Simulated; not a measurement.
The slab is rutile SnO2(110), 1x3 cell, 3 trilayers, lowest trilayer fixed; cell 6.8 x 9.7 Å; about 9 Å thick over its heavy atoms, 18 atoms held. Computed with PBE-D3(BJ) (plane waves to 420 eV, PAW). k mesh 2 x 2 x 1. The slab states were run without spin polarisation. No spin-orbit coupling. Slab thickness, cell and mesh are as stated and are not converged limits. Energies are static: no zero-point or thermal part. Relaxed states are local minima reached from one prepared geometry each.

One F2 a cell is brought to rutile SnO2(110). Relaxed result near the molecule:

```csv
atom,x (Å),y (Å),z (Å)
Sn(2),0.031,1.512,9.122
O(3),2.126,1.588,9.215
O(4),4.708,1.573,9.107
O(18),-0.182,3.231,10.479
Sn(19),3.433,3.231,9.249
Sn(20),0.031,4.949,9.123
O(21),2.126,4.874,9.214
O(22),4.708,4.889,9.110
F(a0),0.751,3.232,11.570
F(a1),3.550,3.230,11.182
```

Q: What is the energy change on arrival against the free F2 and the slab before, and how much of it is dispersion?

A: -2.91 eV (negative: bound); the D3 term gives -0.18 eV of it. Bonds to the surface: O(18)-F(a0) 1.44 Å, Sn(19)-F(a1) 1.94 Å. A bond of the molecule or of the site has already stretched, broken or formed on arrival.
